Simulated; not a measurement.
## TaSe2 (P-3m1, No. 164, 3 atoms in the cell; start mp-11324; undistorted form, which takes a superstructure on cooling): lattice parameter a by level of theory

No measured value is used here.

| level (code) | value (Å) |
|---|---|
| LDA | 3.405 |
| PBE | 3.497 |
| PBEsol | 3.430 |
| PBE-D3(BJ) | ___ |

**Question.** Fill in the missing entries.

**Answer.** 
- PBE-D3(BJ), value (Å): 3.441

Density-functional levels without +SOC have no spin–orbit coupling. LDA, PBE, PBEsol, PBE-D3(BJ): the relaxation could not lower the start's symmetry, so the cell can be a saddle point above a distorted one. The program's density-functional and Hartree–Fock values are scalar-relativistic unless marked +SOC, with PAW data made under PBE.

A start named mp-… is a Materials Project structure, which need not be a measured phase.
